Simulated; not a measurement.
KNbO₃ (Amm2), PBEsol with spin-orbit coupling, rigid bands run with an electronic-structure code: N_c = 1.05e19 cm⁻³ at 300 K and an electron conductivity mass of 0.341 mₑ along x (a = (3.96, 0.00, 0.00) Å; b = (0.00, 2.84, 2.85) Å; c = (0.00, -2.84, 2.85) Å).

Task: For 1e16 electrons per cm³ at 300 K, place the Fermi level, estimate the Seebeck coefficient of a parabolic band with constant τ, and give mobility and conductivity for τ = 5 fs.

Result: The level lies k_BT ln(N_c/n) = 0.180 eV below the conduction-band minimum. S ≈ −(k_B/e)[ln(N_c/n) + 5/2] = -815 μV/K, against -815 μV/K from the full bands (mean over directions). μ = eτ/m = 25.8 cm²/(V·s) and σ = neμ = 0.0413 S/cm. τ is assumed, not computed.

Band transport and this doping are assumed; polarons and phonon drag are left out.

Formula and space group known from diffraction (Crystallography Open Database), not checked to be the room-temperature form: KNbO3 (Amm2).
